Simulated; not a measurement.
Amorphous alumina (Al$_{36}$O$_{54}$), 90 atoms at 3.30 g/cm³, one PBE-relaxed geometry, zone centre. Methods: PBE, scalar-relativistic without spin-orbit coupling; r2SCAN, scalar-relativistic without spin-orbit coupling; HSE06, scalar-relativistic without spin-orbit coupling. Plane waves to 420 eV (r2SCAN 500 eV); exact exchange is cut at the cell's faces. At PBE the levels at the filled edge of the gap are localised (band-tail or defect states), and the nearest spread-out levels lie 4.3 eV apart at the zone centre. All rungs ran without spin polarisation.

The cell was made by melting and quenching with the CHGNet potential and then relaxed with DFT. O atoms were pushed apart under 1.9 Å during the dynamics, to hinder bonds among them. The hot cell started wider than the set density and was brought back towards it in steps. It is the lowest in DFT energy of 2 quenches. It is a model cell: composition and starting density were chosen by hand, and all elements were melted together. No dispersion term was used. Its density started from a set value of 3.30 and ended at 3.30 g/cm³. Cooling (nominally 91 K/ps over its main leg) ran many orders faster than in experiment, which tends to leave more defects and strain. Values belong to this one cell and scatter from quench to quench. The volume was held where the preparation left it, at a PBE pressure of 2.5 GPa. Stress components on the final sampling reach 4.4 GPa.

The relaxation ran on the zone centre alone. At PBE the level gap is 3.92 eV on a 2×2×2 Γ-centred mesh, and the spacing at the zone centre alone 3.92 eV.

Task: What zone-centre spacing does r2SCAN give, roughly?

Result: 4.63 eV (+0.71 eV against PBE).

Task: What zone-centre spacing does HSE06 give, roughly?

Result: 5.68 eV (+1.77 eV against PBE).

The highest filled and the lowest empty state spread over these numbers of atoms (participation numbers): PBE: 5.5 and 81.1; r2SCAN: 5.5 and 79.8; HSE06: 5.8 and 80.1.
